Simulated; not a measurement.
## Converging shifted k-point meshes: LaB6 (P4mm, 7 atoms in the cell)

```
CELL_PARAMETERS angstrom
      4.14752     0.00000     0.00000
      0.00000     4.14752     0.00000
      0.00000     0.00000     4.14752
ATOMIC_POSITIONS crystal
  La 0.00000 0.00000 0.01205
  B  0.80100 0.50000 0.50000
  B  0.50000 0.19900 0.50000
  B  0.50000 0.80100 0.50000
  B  0.19900 0.50000 0.50000
  B  0.50000 0.50000 0.80100
  B  0.50000 0.50000 0.19900
```

Computed with PBE, PAW files (plane waves).

Base settings: basis.ecutwfc = 420 eV; kpoints.mp_grid.grid = 8 8 8; hamiltonian.xc = pbe; hamiltonian.pseudopotentials = {kind: paw} (the program's default PAW files); scf.occupations.method = fermi_dirac; scf.occupations.width = 0.1 eV.

In this ladder: kpoints.mp_grid.shift = 0.5 0.5 0.5.

Only quantities that move along the ladder and can be compared are tabulated.

The count of work is k-points × plane waves × bands × iterations; it is no time. Core times come from one kind of shared machine, to one figure; runs under 30 s give none.

The starting cell has typed, rounded lattice constants, without a prior relaxation at this level. Its lattice was rescaled by up to half a per cent. One atom was moved a little off its site on purpose. The program's pressure includes its estimate of the finite-basis (Pulay) stress.

| kpoints.mp_grid.grid | free energy less the last step's (meV/atom) | pressure (GPa) | largest difference of a force vector from the last step's (eV/Å) | count of work / last | core time / last (rough) |
|---|---|---|---|---|---|
| 2 2 2 | 76.08 | 4.63 | 0.252 | 0.00085 | – |
| 3 3 3 | 4.44 | 0.82 | 0.085 | 0.0057 | – |
| 4 4 4 | -0.21 | 1.03 | 0.029 | 0.0057 | – |
| 5 5 5 | 5.74 | 1.02 | 0.016 | 0.017 | – |
| 6 6 6 | -1.22 | 0.86 | 0.003 | 0.017 | – |
| 7 7 7 | 0.37 | 0.89 | 0.003 | 0.034 | – |
| 8 8 8 | 0.96 | 0.91 | 0.004 | 0.034 | – |
| 9 9 9 | 0.12 | 0.88 | 0.001 | 0.063 | – |
| 10 10 10 | -0.06 | 0.87 | 0.000 | 0.063 | – |
| 11 11 11 | 0.22 | 0.89 | 0.000 | 0.11 | – |
| 13 13 13 | -0.10 | 0.87 | 0.000 | 0.17 | – |
| 14 14 14 | 0.08 | 0.88 | 0.000 | 0.17 | – |
| 16 16 16 | -0.03 | 0.87 | 0.000 | 0.24 | – |
| 17 17 17 | 0.02 | 0.87 | 0.000 | 0.34 | 0.4 |
| 19 19 19 | -0.01 | 0.87 | 0.000 | 0.46 | 0.5 |
| 21 21 21 | 0.00 | 0.87 | 0.000 | 0.61 | 0.8 |
| 23 23 23 | 0.00 | 0.87 | 0.000 | 0.79 | 0.8 |
| 26 26 26 | 0.00 | 0.87 | 0.000 | 1.0 | 1 |

Coarsest kpoints.mp_grid.grid that holds the free energy within 5 meV/atom of the last step, with all finer ones: 6 6 6, at 0.017 of the last step's count of work; the step before is off by 5.7 meV/atom.

Coarsest kpoints.mp_grid.grid that holds the forces within 0.02 eV/Å of the last step, with all finer ones: 5 5 5, at 0.017 of the last step's count of work; the step before is off by 0.029 eV/Å.

Coarsest kpoints.mp_grid.grid that holds the pressure within 0.1 GPa of the last step, with all finer ones: 6 6 6, at 0.017 of the last step's count of work; the step before is off by 0.15 GPa.

Keys are those of the program.
